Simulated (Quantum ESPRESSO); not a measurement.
## Parameter sweep on CaPb3 (P1, 4 atoms in the cell)

```yaml
crystal:
  lattice:
    - [4.89100, 0.00000, 0.00000]
    - [0.00000, 4.89100, 0.00000]
    - [0.00000, 0.00000, 4.89100]
  atoms:
    - { symbol: Ca, position: [0.98981, 0.00463, 0.99533] }
    - { symbol: Pb, position: [0.00293, 0.48813, 0.50501] }
    - { symbol: Pb, position: [0.49314, 0.01548, 0.49427] }
    - { symbol: Pb, position: [0.51412, 0.49176, 0.00539] }
```

Base run A: Quantum ESPRESSO 7.5 with PBEsol, GBRV 1.5 ultrasoft (PBESOL) pseudopotentials, self-consistent single point.

Its settings: ecutwfc = 40 Ry; ecutrho = 200 Ry; occupations = smearing; smearing = gauss; degauss = 0.0147 Ry; potentials = {Ca: ca_pbesol_v1.uspp.F.UPF, Pb: pb_pbesol_v1.uspp.F.UPF}; K_POINTS = automatic 5 5 5 0 0 0; conv_thr = 1e-09 Ry; mixing_beta = 0.4.

The starting cell comes from a database of published, mostly measured structures (it also holds non-ambient and calculated ones), without a prior relaxation at this level. Its atoms were displaced at random from the sites of space group no. 221.

ΔF is the free energy per atom less that of run A. 

| run | K_POINTS | ΔF (meV/atom) | pressure (GPa) | largest force (eV/Å) | k-points |
|---|---|---|---|---|---|
| A | automatic 5 5 5 0 0 0 | 0.00 | -0.35 | 0.332 | 63 |
| B | automatic 2 2 2 0 0 0 | 352.7 | 0.57 | 0.777 | 8 |
| C | automatic 2 2 2 1 1 1 | 75.3 | 0.53 | 0.411 | 4 |
| D | automatic 3 3 3 0 0 0 | -10.7 | -1.45 | 0.344 | 14 |
| E | automatic 3 3 3 1 1 1 | -29.4 | -0.39 | 0.294 | 14 |
| F | automatic 4 4 4 0 0 0 | -5.5 | -0.03 | 0.325 | 36 |
| G | automatic 4 4 4 1 1 1 | -49.6 | -0.66 | 0.335 | 32 |
| H | automatic 5 5 5 1 1 1 | -49.1 | -0.79 | 0.324 | 63 |
| I | automatic 5 5 5 0 0 1 | -24.0 | -0.50 | 0.328 | 189 |

Run B against A: The free energy rises by 353 meV/atom, the pressure goes from -0.35 to 0.57 GPa and the largest force goes from 0.332 to 0.777 eV/Å.

Run C against A: The free energy goes up by 75.3 meV/atom, the pressure goes from -0.35 to 0.53 GPa, the largest force goes from 0.332 to 0.411 eV/Å and a gap of 0.85 eV is found on the mesh, where there was none. That gap is an artefact of sampling a metal at only 4 k-points.

Run I against A: The free energy goes down by 24.0 meV/atom, the pressure goes from -0.35 to -0.50 GPa and the largest force hardly changes (0.332 to 0.328 eV/Å).
